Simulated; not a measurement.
Bond-angle distributions (per cent of the angles at each element, bins of 10°) of a relaxed model of amorphous Sn₁₈O₃₆ at 5.97 g/cm³. These are PBE, scalar-relativistic without spin-orbit coupling (plane waves to 420 eV, PAW) values and carry that method's errors.

Preparation: random packing, a CHGNet melt and quench, and a DFT relaxation. O atoms were pushed apart under 1.9 Å during the dynamics, to hinder bonds among them. It is the lowest in DFT energy of 2 quenches. It is a model cell: composition and starting density were chosen by hand, and all elements were melted together. No dispersion term was used. Its density started from a set value of 5.97 and ended at 5.97 g/cm³. The simulated quench (nominally 340 K/ps over its main leg) is rapid and tends to freeze in more defects than a deposited or slowly cooled glass has. One small periodic cell is one sample of the glass; other quenches scatter about these values. The volume was held where the preparation left it, at a PBE pressure of -1.3 GPa (tension). Stress components on the final sampling reach 3.6 GPa. On a 2×2×2 Γ-centred mesh force components of up to 0.24 eV/Å stay, since the relaxation ran on the zone centre alone.

Neighbours within Sn-Sn 3.06 Å, Sn-O 2.54 Å, O-O 1.58 Å count as bonded. Two cations that share two anions don't count as bonded, nor two that share one unless they lie closer than Sn-Sn 2.97 Å.

```csv
angle (°),at Sn,at O
50-60,0,0
60-70,1,0
70-80,20,0
80-90,19,1
90-100,19,13
100-110,11,39
110-120,4,12
120-130,5,13
130-140,4,11
140-150,4,7
150-160,5,3
160-170,6,1
170-180,2,0
```

They go with these counts of neighbours within the cut-offs, cation contacts included: Sn mean 5.7, most often 6; O mean 2.9, most often 3.
